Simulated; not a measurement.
Consider this model of amorphous C$_{96}$.

```yaml
crystal:
  lattice:
    - [9.41080, 0.06993, -0.19789]
    - [0.06943, 10.16645, 0.14928]
    - [-0.19803, 0.14934, 9.55008]
  atoms:
    - { symbol: C, position: [0.29333, 0.51308, 0.25906] }
    - { symbol: C, position: [0.73666, 0.23313, 0.41725] }
    - { symbol: C, position: [0.86091, 0.17488, 0.38191] }
    - { symbol: C, position: [0.71529, 0.37307, 0.13421] }
    - { symbol: C, position: [0.65773, 0.23501, 0.65514] }
    - { symbol: C, position: [0.57399, 0.36769, 0.19674] }
    - { symbol: C, position: [0.41744, 0.72228, 0.76342] }
    - { symbol: C, position: [0.40915, 0.19808, 0.65217] }
    - { symbol: C, position: [0.28178, 0.26710, 0.70529] }
    - { symbol: C, position: [0.35194, 0.26993, 0.30752] }
    - { symbol: C, position: [0.46592, 0.53664, 0.64605] }
    - { symbol: C, position: [0.55588, 0.43648, 0.59282] }
    - { symbol: C, position: [0.56851, 0.89841, 0.60127] }
    - { symbol: C, position: [0.94312, 0.02756, 0.54351] }
    - { symbol: C, position: [0.89668, 0.67154, 0.58549] }
    - { symbol: C, position: [0.17855, 0.60767, 0.04193] }
    - { symbol: C, position: [0.91860, 0.27189, 0.60528] }
    - { symbol: C, position: [0.72955, 0.07717, 0.05757] }
    - { symbol: C, position: [0.96843, 0.11241, 0.04303] }
    - { symbol: C, position: [0.92534, 0.79827, 0.53020] }
    - { symbol: C, position: [0.93177, 0.37861, 0.82433] }
    - { symbol: C, position: [0.28039, 0.16474, 0.39166] }
    - { symbol: C, position: [0.62110, 0.01634, 0.98451] }
    - { symbol: C, position: [0.75972, 0.02025, 0.19354] }
    - { symbol: C, position: [0.13574, 0.04063, 0.22263] }
    - { symbol: C, position: [0.49479, 0.67458, 0.64900] }
    - { symbol: C, position: [0.88336, 0.40782, 0.95322] }
    - { symbol: C, position: [0.91483, 0.53888, 0.14957] }
    - { symbol: C, position: [0.24334, 0.92207, 0.75915] }
    - { symbol: C, position: [0.93252, 0.24187, 0.76723] }
    - { symbol: C, position: [0.95483, 0.61467, 0.71270] }
    - { symbol: C, position: [0.99735, 0.08201, 0.18872] }
    - { symbol: C, position: [0.69843, 0.45099, 0.55200] }
    - { symbol: C, position: [0.42890, 0.56823, 0.27984] }
    - { symbol: C, position: [0.19819, 0.16991, 0.76922] }
    - { symbol: C, position: [0.95950, 0.47298, 0.71794] }
    - { symbol: C, position: [0.50180, 0.26707, 0.27824] }
    - { symbol: C, position: [0.26327, 0.98764, 0.50496] }
    - { symbol: C, position: [0.71104, 0.65189, 0.37035] }
    - { symbol: C, position: [0.16964, 0.57273, 0.18754] }
    - { symbol: C, position: [0.77705, 0.49568, 0.18398] }
    - { symbol: C, position: [0.02302, 0.91367, 0.57094] }
    - { symbol: C, position: [0.68314, 0.55944, 0.26211] }
    - { symbol: C, position: [0.28756, 0.05515, 0.82298] }
    - { symbol: C, position: [0.80129, 0.31568, 0.03549] }
    - { symbol: C, position: [0.44196, 0.07685, 0.76563] }
    - { symbol: C, position: [0.81547, 0.17277, 0.83906] }
    - { symbol: C, position: [0.45070, 0.70609, 0.31085] }
    - { symbol: C, position: [0.14825, 0.88809, 0.87684] }
    - { symbol: C, position: [0.57713, 0.08203, 0.85290] }
    - { symbol: C, position: [0.60137, 0.89401, 0.07261] }
    - { symbol: C, position: [0.81154, 0.85911, 0.44452] }
    - { symbol: C, position: [0.28396, 0.39209, 0.75101] }
    - { symbol: C, position: [0.69514, 0.89568, 0.20526] }
    - { symbol: C, position: [0.12971, 0.22849, 0.43314] }
    - { symbol: C, position: [0.19469, 0.00712, 0.96658] }
    - { symbol: C, position: [0.06669, 0.09496, 0.94465] }
    - { symbol: C, position: [0.04762, 0.80238, 0.86044] }
    - { symbol: C, position: [0.34702, 0.62285, 0.84093] }
    - { symbol: C, position: [0.55215, 0.49262, 0.25497] }
    - { symbol: C, position: [0.95997, 0.41006, 0.59281] }
    - { symbol: C, position: [0.63415, 0.00327, 0.51802] }
    - { symbol: C, position: [0.71049, 0.80416, 0.33961] }
    - { symbol: C, position: [0.82570, 0.17321, 0.99583] }
    - { symbol: C, position: [0.87457, 0.08623, 0.27059] }
    - { symbol: C, position: [0.02322, 0.67655, 0.82602] }
    - { symbol: C, position: [0.18035, 0.93126, 0.60386] }
    - { symbol: C, position: [0.79122, 0.98401, 0.49310] }
    - { symbol: C, position: [0.26597, 0.38080, 0.30564] }
    - { symbol: C, position: [0.93933, 0.52555, 0.00944] }
    - { symbol: C, position: [0.31608, 0.92665, 0.22886] }
    - { symbol: C, position: [0.05769, 0.59439, 0.95475] }
    - { symbol: C, position: [0.38409, 0.85436, 0.76152] }
    - { symbol: C, position: [0.03604, 0.54571, 0.23968] }
    - { symbol: C, position: [0.35898, 0.50716, 0.75115] }
    - { symbol: C, position: [0.98062, 0.17389, 0.49666] }
    - { symbol: C, position: [0.06514, 0.16986, 0.81781] }
    - { symbol: C, position: [0.24280, 0.01754, 0.34555] }
    - { symbol: C, position: [0.58083, 0.73401, 0.40632] }
    - { symbol: C, position: [0.68600, 0.15049, 0.77735] }
    - { symbol: C, position: [0.53512, 0.09233, 0.46016] }
    - { symbol: C, position: [0.80091, 0.57349, 0.49176] }
    - { symbol: C, position: [0.93018, 0.48421, 0.46406] }
    - { symbol: C, position: [0.22856, 0.99456, 0.12175] }
    - { symbol: C, position: [0.47843, 0.94248, 0.70528] }
    - { symbol: C, position: [0.37971, 0.10673, 0.51193] }
    - { symbol: C, position: [0.30512, 0.65353, 0.98011] }
    - { symbol: C, position: [0.75787, 0.30063, 0.56039] }
    - { symbol: C, position: [0.13242, 0.35558, 0.37610] }
    - { symbol: C, position: [0.38301, 0.74762, 0.06410] }
    - { symbol: C, position: [0.36907, 0.79696, 0.21984] }
    - { symbol: C, position: [0.02799, 0.46563, 0.36671] }
    - { symbol: C, position: [0.50479, 0.80513, 0.03970] }
    - { symbol: C, position: [0.59094, 0.19391, 0.37141] }
    - { symbol: C, position: [0.55690, 0.76640, 0.55674] }
    - { symbol: C, position: [0.52845, 0.29247, 0.63126] }
```

Computed with PBE-D3(BJ), scalar-relativistic without spin-orbit coupling (plane waves to 420 eV, PAW). Neutral PBE cell, which sets geometry, pressure and energy: sampling: a 2×2×2 Γ-centred mesh; Fermi-Dirac width 0.01 eV; collinear spin, started from moments on atoms. In the spin-polarised cell the level spacing at the Fermi energy can part levels of unlike spin.

Preparation: random packing, a CHGNet melt and quench, and a DFT relaxation. The hot cell started wider than the set density and was brought back towards it in steps. It is the lowest in DFT energy of 2 quenches. It is a model cell: composition and starting density were chosen by hand, and all elements were melted together. The geometry includes D3(BJ) dispersion. A short ab initio anneal came between quench and relaxation. Its density started from a set value of 2.08 and ended at 2.10 g/cm³. The simulated quench (nominally 820 K/ps over its main leg) is rapid and tends to freeze in more defects than a deposited or slowly cooled glass has. One small periodic cell is one sample of the glass; other quenches scatter about these values. Volume and shape were free in the relaxation.

**Question.** Give the pressure, the energy against reference phases and the spacing of the highest filled and lowest empty levels.

**Answer.** 
Pressure on a 2×2×2 Γ-centred mesh: 0.07 GPa
Largest force and stress component on that mesh (the relaxation ran on one k-point at (1/4, 1/4, 1/4)): 0.22 eV/Å and 0.1 GPa
Energy relative to graphite (lowest mix at this level among the phases computed, not always the ambient ones): 694 meV/atom
Level spacing at the Fermi energy on a 2×2×2 Γ-centred mesh (PBE): within the smearing (under twice its width)
Net moment: 0.03 μB (unpaired spins of both signs, a broken-symmetry state)

**Question.** At PBE and the zone centre, how localised are the states just below and above the Fermi level (participation number: the atoms over which a state spreads)?

**Answer.** The highest filled state is spread over 31.4 atoms' worth, largest on C48, with weights by element (charge in smoothed Voronoi cells) C 1.00. The lowest empty state is spread over 32.7 atoms' worth, largest on C87, with weights by element (charge in smoothed Voronoi cells) C 1.00.

The levels at the Fermi energy are partly filled. A closed spacing in one fast-quenched cell at PBE doesn't show the material to be a metal.

Neighbours within C-C 1.82 Å count as bonded.

A PBE run started with 1 μB on atoms that lack a bond or may hold spare charge kept moments and lay lower, so the cell was relaxed again with them.
